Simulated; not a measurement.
H on the O site in monoclinic HfO2: one set of geometries, relaxed with PBE, evaluated (PAW, plane waves to 420 eV, 500 eV under r2SCAN) with PBE, r2SCAN.

Details: 96-site cell; 2×2×2 shifted k-points; start: the O(2,4-fold) site; charged states image-corrected; no spin–orbit coupling; not converged in cell size; flagged in the runs: a host whose relaxation on this sampling wasn't shown to rest, a strain field that reaches the edge of the cell.

```csv
quantity,PBE,r2SCAN
host gap (eV),4.04,4.54
ε(+1/0) above the VBM (eV),3.75,4.16
ε(0/−1) above the VBM (eV),3.93,4.38
"neutral formation energy against H2 molecule in a box, O2 molecule in a box (eV)",6.06,6.55
largest moment on one atom at charge 0 (μB),0.08,0.09
```

PBE narrows the gap by 0.50 eV against r2SCAN, the highest level run, and puts the levels 0.43 eV lower above the valence-band maximum on average.

The program is a first-principles code.
